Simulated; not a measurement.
Consider GaP in the zinc blende structure (space group F-43m, No. 216; a = 5.506 Å). Axes: x, y, z lie along the cube axes.

Calculations: PBE, no spin-orbit coupling.

For the base:

```
Property               Result
-------------  --------------
Electron mass  0.10 mₑ (at Γ)
Band gap              1.58 eV
```

Modification: biaxial strain −1.25 %, plane normal [111], relaxed out of plane (Cartesian); in-plane vectors clamped, the third vector and the atoms free.

Problem. What does the calculation give for the ratio −ε⊥/ε∥ after the change?

Solution. The ratio −ε⊥/ε∥ is 0.43.

Problem. Predict the new electron mass.

Solution. The electron mass changes from 0.10 mₑ (at Γ) to 1.8 mₑ along k, 0.13 mₑ across (at L).

Problem. What does the calculation give for the band gap after the change?

Solution. The band gap drops by 0.05 eV to 1.53 eV.

Masses are band curvatures over ±0.01 Å⁻¹ around the edge. Along k means along the line from Γ to the band edge. No phonon test of stability was made.
